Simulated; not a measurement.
Consider O vacancy in Li2ZrO3 (C2/c), charge state +2. All values below come from PBE, PAW (plane waves to 420 eV).

Settings: 96 host sites, the relaxed PBE lattice, the Γ point alone, smearing 0.01 eV, spin-restricted, no image-charge correction. Static, classical nuclei. The charge state is imposed; whether it is stable for some Fermi level was not computed. Forms of the defect that were not tried may lie lower.

Barriers: single points on a 2×2×2 k-point mesh shifted by half a step at the bands' geometries (they differ from the bands' own by up to 0.06 eV, and are uncertain by about as much).

Relaxed starting cell (atoms counted from 1):

```
CELL_PARAMETERS angstrom
     10.90742     0.00000    -0.07638
      0.00000     9.07477     0.00000
     -4.14565     0.00000    10.08881
ATOMIC_POSITIONS crystal
  Li 0.23870 0.75004 0.11304
  Li 0.23954 0.76787 0.61834
  Li 0.74778 0.75211 0.12096
  Li 0.76034 0.74078 0.63006
  Li 0.22967 0.25942 0.35444
  Li 0.25062 0.24173 0.88117
  Li 0.77626 0.24751 0.37610
  Li 0.75486 0.24310 0.88167
  Li 0.24257 0.07712 0.13549
  Li 0.23059 0.07482 0.64794
  Li 0.75072 0.07508 0.12228
  Li 0.73016 0.07609 0.63942
  Li 0.25424 0.90525 0.33770
  Li 0.23698 0.92274 0.88152
  Li 0.76598 0.92165 0.35209
  Li 0.75895 0.92359 0.87266
  Zr 0.25248 0.40811 0.12563
  Zr 0.25385 0.40981 0.62404
  Zr 0.75289 0.40852 0.12902
  Zr 0.75269 0.40719 0.62562
  Zr 0.24807 0.59419 0.37315
  Zr 0.24404 0.58855 0.86933
  Zr 0.74196 0.58927 0.37289
  Zr 0.75587 0.58240 0.88027
  O  0.12615 0.24817 0.00153
  O  0.13725 0.24530 0.49818
  O  0.62647 0.24792 0.99940
  O  0.61259 0.25263 0.50973
  O  0.12595 0.74755 0.23943
  O  0.11913 0.74921 0.74982
  O  0.62086 0.75177 0.24960
  O  0.62172 0.73736 0.74754
  O  0.38604 0.07605 0.98851
  O  0.88675 0.07736 0.48650
  O  0.88524 0.07640 0.99254
  O  0.11319 0.92311 0.00485
  O  0.11031 0.92216 0.51222
  O  0.60953 0.91915 0.00359
  O  0.58787 0.94265 0.50404
  O  0.12366 0.06832 0.25963
  O  0.11153 0.07516 0.75556
  O  0.62125 0.07930 0.24991
  O  0.61112 0.07072 0.75085
  O  0.38867 0.93445 0.24446
  O  0.37953 0.93181 0.73144
  O  0.88680 0.92329 0.24256
  O  0.87816 0.92503 0.74162
  Li 0.99634 0.26149 0.12084
  Li 0.99903 0.25786 0.62816
  Li 0.50495 0.26464 0.10698
  Li 0.51827 0.27149 0.64651
  Li 0.99299 0.73713 0.37458
  Li 0.99774 0.74077 0.87055
  Li 0.49547 0.75340 0.37071
  Li 0.50267 0.72537 0.88487
  Li 0.01056 0.57495 0.11694
  Li 0.00198 0.57324 0.61566
  Li 0.49202 0.57109 0.13276
  Li 0.51138 0.56318 0.62674
  Li 0.00254 0.42721 0.36720
  Li 0.00086 0.42233 0.87506
  Li 0.48701 0.42605 0.39506
  Li 0.50189 0.42462 0.87595
  Zr 0.99647 0.90783 0.12175
  Zr 0.98912 0.90941 0.62138
  Zr 0.49332 0.90388 0.11634
  Zr 0.50435 0.88778 0.63683
  Zr 0.00991 0.08694 0.37792
  Zr 0.00036 0.09121 0.87519
  Zr 0.51793 0.10212 0.36044
  Zr 0.50003 0.09021 0.87273
  O  0.36961 0.74778 0.99962
  O  0.36298 0.76971 0.48631
  O  0.87297 0.75125 0.99613
  O  0.87005 0.74853 0.49752
  O  0.36632 0.24710 0.26414
  O  0.38075 0.25222 0.74759
  O  0.88194 0.25087 0.25211
  O  0.87571 0.25032 0.75141
  O  0.13515 0.57507 0.49035
  O  0.13445 0.57205 0.99307
  O  0.63509 0.57782 0.49777
  O  0.63891 0.57361 0.99346
  O  0.36326 0.42144 0.00800
  O  0.36918 0.43220 0.50795
  O  0.86797 0.42164 0.00921
  O  0.86057 0.42105 0.50522
  O  0.36498 0.57470 0.25759
  O  0.36453 0.57596 0.75994
  O  0.86037 0.57671 0.25907
  O  0.86412 0.57466 0.75712
  O  0.13466 0.42603 0.24243
  O  0.13604 0.42167 0.73853
  O  0.63530 0.42040 0.24073
  O  0.63917 0.42100 0.74725
```
Cell charge +2.

End state 1 differs by these moves (Å; atoms that move under 0.15 Å are left out):

```
atom  element     Δx     Δy     Δz
----  -------  -----  -----  -----
2          Li  -0.21  -0.16   0.04
7          Li  -0.21  -0.16   0.04
11         Li   0.14   0.00  -0.06
12         Li   0.06   0.14   0.21
13         Li   0.06   0.14   0.21
14         Li   0.14   0.00  -0.06
28          O   0.24  -0.23   0.02
32          O   0.17   0.12  -0.14
39          O  -1.89   1.02  -0.09
42          O  -0.10  -0.13   0.17
45          O  -0.10  -0.13   0.17
50         Li  -0.13   0.07   0.06
51         Li  -0.09  -0.25  -0.19
54         Li  -0.09  -0.25  -0.19
55         Li  -0.13   0.07   0.06
56         Li  -0.17   0.00   0.06
57         Li  -0.13  -0.03   0.15
59         Li   0.10   0.07  -0.24
60         Li  -0.13  -0.03   0.15
61         Li  -0.17   0.00   0.06
62         Li   0.10   0.07  -0.24
67         Zr  -0.26   0.07   0.01
70         Zr  -0.26   0.07   0.01
73          O   0.24  -0.23   0.02
76          O   0.17   0.12  -0.14
```

Question: Predict the forward and backward barriers to end state 1 from PBE, PAW.

Answer: forward 0.48 eV, backward 0.48 eV; at the saddle point atom 39 has neighbours 2 Zr at 1.95 Å. The saddle point's order was not checked, and it lies on a symmetry element of the cell, where a band can be held.

End state 2 differs by these moves (Å; atoms that move under 0.15 Å are left out):

```json
[
 {"atom": "1", "element": "Li", "Δx": "-0.08", "Δy": "-0.11", "Δz": "-0.09"},
 {"atom": "2", "element": "Li", "Δx": "0.05", "Δy": "-0.11", "Δz": "0.13"},
 {"atom": "3", "element": "Li", "Δx": "0.28", "Δy": "-0.02", "Δz": "0.05"},
 {"atom": "5", "element": "Li", "Δx": "0.04", "Δy": "-0.27", "Δz": "0.14"},
 {"atom": "6", "element": "Li", "Δx": "-0.07", "Δy": "0.05", "Δz": "-0.19"},
 {"atom": "7", "element": "Li", "Δx": "-0.20", "Δy": "0.09", "Δz": "0.04"},
 {"atom": "9", "element": "Li", "Δx": "0.31", "Δy": "0.14", "Δz": "-0.49"},
 {"atom": "10", "element": "Li", "Δx": "0.12", "Δy": "0.00", "Δz": "-0.17"},
 {"atom": "11", "element": "Li", "Δx": "0.24", "Δy": "0.01", "Δz": "-0.21"},
 {"atom": "12", "element": "Li", "Δx": "0.37", "Δy": "-0.02", "Δz": "-0.17"},
 {"atom": "13", "element": "Li", "Δx": "-0.52", "Δy": "0.16", "Δz": "0.61"},
 {"atom": "15", "element": "Li", "Δx": "-0.56", "Δy": "0.00", "Δz": "0.38"},
 {"atom": "26", "element": "O", "Δx": "-0.22", "Δy": "0.03", "Δz": "0.01"},
 {"atom": "28", "element": "O", "Δx": "0.14", "Δy": "0.07", "Δz": "-0.13"},
 {"atom": "31", "element": "O", "Δx": "-0.15", "Δy": "-0.06", "Δz": "0.10"},
 {"atom": "39", "element": "O", "Δx": "0.25", "Δy": "-0.14", "Δz": "-0.04"},
 {"atom": "40", "element": "O", "Δx": "-0.17", "Δy": "0.07", "Δz": "0.02"},
 {"atom": "42", "element": "O", "Δx": "-0.39", "Δy": "-0.22", "Δz": "0.04"},
 {"atom": "44", "element": "O", "Δx": "-1.09", "Δy": "1.19", "Δz": "2.39"},
 {"atom": "50", "element": "Li", "Δx": "-0.17", "Δy": "-0.18", "Δz": "0.14"},
 {"atom": "51", "element": "Li", "Δx": "-0.13", "Δy": "0.01", "Δz": "-0.12"},
 {"atom": "54", "element": "Li", "Δx": "0.13", "Δy": "-0.25", "Δz": "0.26"},
 {"atom": "55", "element": "Li", "Δx": "0.13", "Δy": "0.07", "Δz": "-0.28"},
 {"atom": "58", "element": "Li", "Δx": "-0.12", "Δy": "0.01", "Δz": "0.12"},
 {"atom": "61", "element": "Li", "Δx": "0.13", "Δy": "0.00", "Δz": "-0.09"},
 {"atom": "62", "element": "Li", "Δx": "0.33", "Δy": "0.08", "Δz": "-0.19"},
 {"atom": "63", "element": "Li", "Δx": "-0.15", "Δy": "0.02", "Δz": "0.07"},
 {"atom": "66", "element": "Zr", "Δx": "0.28", "Δy": "-0.07", "Δz": "-0.06"},
 {"atom": "67", "element": "Zr", "Δx": "0.00", "Δy": "0.18", "Δz": "-0.15"},
 {"atom": "68", "element": "Zr", "Δx": "-0.21", "Δy": "0.01", "Δz": "-0.07"},
 {"atom": "70", "element": "Zr", "Δx": "-0.27", "Δy": "0.07", "Δz": "0.26"},
 {"atom": "72", "element": "O", "Δx": "-0.11", "Δy": "0.03", "Δz": "0.14"},
 {"atom": "73", "element": "O", "Δx": "0.13", "Δy": "-0.22", "Δz": "0.11"},
 {"atom": "76", "element": "O", "Δx": "0.07", "Δy": "-0.17", "Δz": "-0.28"}
]
```

Question: What is the computed forward and backward barriers to end state 2 (PBE, PAW)?

Answer: forward 1.15 eV, backward 1.15 eV; at the saddle point atom 44 has neighbours Li at 1.85, Li at 2.06; Zr at 1.93 Å. The saddle point's order was not checked.

End state 3 differs by these moves (Å; atoms that move under 0.15 Å are left out):

```tsv
atom	element	Δx	Δy	Δz
1	Li	0.08	0.02	0.15
2	Li	0.00	-0.25	0.01
3	Li	0.08	-0.02	0.15
4	Li	0.00	0.25	0.01
5	Li	0.11	-0.15	0.13
6	Li	-0.26	0.05	-0.08
7	Li	-0.26	-0.05	-0.08
8	Li	0.11	0.15	0.13
10	Li	0.59	0.01	-0.39
12	Li	0.59	-0.01	-0.39
13	Li	-0.31	0.17	0.39
14	Li	-0.10	-0.01	0.16
15	Li	-0.10	0.01	0.16
16	Li	-0.31	-0.17	0.39
27	O	0.14	-0.01	-0.14
32	O	0.10	0.29	0.15
33	O	-0.12	0.03	0.11
37	O	0.14	0.03	-0.05
39	O	0.30	-0.10	0.14
42	O	-0.12	-0.03	0.11
43	O	-1.38	0.00	-2.53
45	O	0.30	0.10	0.14
47	O	0.14	-0.03	-0.05
50	Li	-0.25	0.00	0.36
51	Li	-0.22	0.00	-0.44
54	Li	0.05	-0.25	-0.06
55	Li	0.05	0.25	-0.06
56	Li	-0.29	0.00	0.16
57	Li	-0.12	0.00	0.18
58	Li	0.24	0.00	-0.16
59	Li	-0.23	0.00	-0.04
62	Li	0.21	-0.01	-0.22
63	Li	0.21	0.01	-0.22
65	Zr	0.21	0.00	0.06
66	Zr	0.08	0.00	0.17
67	Zr	0.01	0.00	-0.25
70	Zr	-0.26	-0.11	0.16
71	Zr	-0.26	0.11	0.16
73	O	0.10	-0.29	0.15
76	O	0.14	0.01	-0.14
```

Question: Give the forward and backward barriers to end state 3 at the level PBE, PAW.

Answer: forward 1.30 eV, backward 1.30 eV; at the saddle point atom 43 has neighbours Li at 1.79; Zr at 1.94 Å. The saddle point's order was not checked.
